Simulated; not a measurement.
Starting geometry of a relaxation of a model of amorphous B$_{12}$Sb$_{12}$Se$_{36}$, as a machine-learned potential (CHGNet) left it. It is a model cell: composition and starting density were chosen by hand, and all elements were melted together.

```
CELL_PARAMETERS angstrom
     11.72550     0.00000     0.00000
      0.00000    11.72550     0.00000
      0.00000     0.00000    11.72550
ATOMIC_POSITIONS crystal
  B  0.22989 0.75365 0.92743
  B  0.11892 0.62810 0.11293
  B  0.07619 0.56294 0.98258
  B  0.75461 0.86786 0.54117
  B  0.31846 0.04837 0.27361
  B  0.51737 0.46642 0.90613
  B  0.82008 0.40085 0.59041
  B  0.38053 0.68234 0.13007
  B  0.26739 0.91317 0.46945
  B  0.69105 0.01253 0.01239
  B  0.80525 0.06276 0.09610
  B  0.22880 0.00142 0.74901
  Sb 0.45861 0.29713 0.56201
  Sb 0.22384 0.12717 0.03799
  Sb 0.98288 0.99589 0.49226
  Sb 0.98660 0.92331 0.89436
  Sb 0.72794 0.11051 0.27662
  Sb 0.95320 0.39151 0.22613
  Sb 0.77976 0.08175 0.72678
  Sb 0.58827 0.50224 0.27980
  Sb 0.18854 0.31180 0.73322
  Sb 0.33398 0.66063 0.65859
  Sb 0.85778 0.42154 0.89454
  Sb 0.66136 0.58049 0.64533
  Se 0.49371 0.41584 0.06188
  Se 0.23216 0.32342 0.51941
  Se 0.39196 0.76617 0.98581
  Se 0.85378 0.83687 0.40239
  Se 0.12566 0.79560 0.06121
  Se 0.54995 0.26926 0.36205
  Se 0.97036 0.08223 0.05725
  Se 0.96486 0.41652 0.67197
  Se 0.77327 0.47120 0.11518
  Se 0.08187 0.10292 0.75521
  Se 0.70163 0.31265 0.67122
  Se 0.60745 0.78299 0.56907
  Se 0.26807 0.56879 0.17962
  Se 0.93527 0.63030 0.90863
  Se 0.92045 0.18989 0.37885
  Se 0.01724 0.60567 0.24956
  Se 0.41473 0.96952 0.39468
  Se 0.21876 0.75103 0.49102
  Se 0.66691 0.94405 0.86266
  Se 0.42520 0.37199 0.80263
  Se 0.45156 0.53598 0.51363
  Se 0.87691 0.86416 0.67210
  Se 0.06205 0.39061 0.01066
  Se 0.17126 0.96646 0.32648
  Se 0.34859 0.06774 0.85373
  Se 0.21140 0.58645 0.87260
  Se 0.73764 0.90637 0.14196
  Se 0.31030 0.02360 0.59639
  Se 0.50553 0.70746 0.23743
  Se 0.18081 0.83247 0.77344
  Se 0.68557 0.03312 0.52640
  Se 0.68862 0.18267 0.04233
  Se 0.27578 0.21345 0.24669
  Se 0.60546 0.60108 0.86254
  Se 0.78419 0.48141 0.44964
  Se 0.40632 0.02932 0.12583
```

Level of theory: PBE-D3(BJ), scalar-relativistic without spin-orbit coupling, PAW (unnamed code default set, large-core Se) (plane waves to 420 eV). Sampling: one k-point at (1/4, 1/4, 1/4); Fermi-Dirac width 0.05 eV; no spin polarisation. The cell may change its volume and shape.

Neighbours within B-B 1.90 Å, B-Sb 2.68 Å, B-Se 2.36 Å, Sb-Sb 3.34 Å, Sb-Se 3.18 Å, Se-Se 2.76 Å count as bonded.

### Question
What does the relaxation do?

### Answer
The energy falls by 162 meV/atom in 51 steps, and the largest force component goes from 1.50 to 0.021 eV/Å. The calculation finished and met its thresholds. The volume changes by -7.5 %, to 1490.6 Å³ (the energy change holds a step of up to some meV/atom where a fresh plane-wave basis is taken at the new cell). Stress components of up to 0.0 GPa stay. Mean coordination at one set of cut-offs (metal atoms count anions alone where O, N, F or Cl are present): B 3.83 to 3.75, Sb 4.42 to 4.42, Se 2.64 to 2.67. A later run seeded with moments lost them.

### Question
Which 6 atoms move most, and how (Å, apart from the cell's own change and a common shift)?

### Answer

| atom | dx | dy | dz |
|---|---|---|---|
| Sb22 | 0.85 | 2.03 | 0.11 |
| Se39 | 0.71 | -0.09 | 1.57 |
| B10 | -1.50 | -0.35 | -0.14 |
| Sb17 | 0.72 | 0.59 | 1.23 |
| Se33 | -0.02 | -1.29 | 0.13 |
| Se59 | 0.07 | -1.16 | -0.18 |
